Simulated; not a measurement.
Start of a relaxation of bcc Mo (0 0 1) on zinc-blende InAs (0 0 1) (film strained to the substrate, InAs cut with In on both faces), prepared with a machine-learned potential, which has already moved As out past the In to the Mo at both interfaces:

```xyz
23
Lattice="4.3739 0.0000 0.0037 0.0000 4.3739 0.0606 1.1364 -1.4236 25.9384" Properties=species:S:1:pos:R:3 pbc="T T T"
As     3.8295     3.0137     0.6626
As     4.3366     2.2158     8.2047
As     2.0719     0.1126     5.0369
As     2.8592     1.7383    15.7606
As     2.2291    -0.0794    11.2981
In     4.2533    -0.4894     3.6264
In     1.6693     0.8636     1.2979
In     4.4475     0.0073     9.7016
In     2.1451     2.3214     6.6727
In     4.9871    -0.4068    15.0580
In     1.6867     2.0795    12.7504
Mo     2.8461     1.7068    18.7087
Mo     5.0250    -0.4767    18.7176
Mo     2.8232    -0.4629    17.0510
Mo     5.0302     1.7412    17.0843
Mo     2.8196     1.6691    21.9992
Mo     5.0064    -0.5191    21.9778
Mo     2.8307    -0.4981    20.3382
Mo     5.0205     1.6887    20.3589
Mo     2.7877     1.6402    25.2825
Mo     4.9890    -0.5688    25.2537
Mo     2.8041    -0.5369    23.5988
Mo     4.9881     1.6442    23.6476
```

Level of theory: PBE (plane waves to 420 eV, PAW). Spin–orbit coupling is left out; the runs are not spin-polarised. Its k-point mesh 7×7×1, Fermi–Dirac width 0.05 eV.

Held fixed: cell quantities a, b, gamma; free forces relaxed under 0.04 eV/Å.

Q: What does it relax into, and how much energy is released?

A: The energy falls by 1.553 eV, and the end has space group P1.

```xyz
23
Lattice="4.3730 0.0016 0.0920 0.0031 4.3689 -0.2189 1.6594 -3.0796 26.0158" Properties=species:S:1:pos:R:3 pbc="T T T"
As     3.2799     3.5979     0.4667
As     5.3075     1.7886     8.1580
As     3.1840    -0.5517     5.1160
As     2.9796    -0.0199    15.7548
As     3.0519    -0.2388    11.3259
In     5.4038    -0.6309     3.5916
In     1.0754     1.4518     1.3325
In     5.2713    -0.3187     9.8116
In     3.1537     1.7105     6.5674
In     5.1763    -2.2445    15.1095
In     3.0347     2.0244    12.7868
Mo     2.9180     0.1282    18.6944
Mo     5.1027    -2.0565    18.8258
Mo     2.9455    -2.1326    17.2874
Mo     5.1358     0.0516    17.1972
Mo     2.8504     0.2870    21.8614
Mo     5.0358    -1.8971    22.0066
Mo     2.8811    -1.9741    20.4418
Mo     5.0688     0.2111    20.3747
Mo     2.7840     0.4466    25.0002
Mo     4.9683    -1.7355    25.1996
Mo     2.8132    -1.8135    23.6283
Mo     5.0017     0.3705    23.5360
```
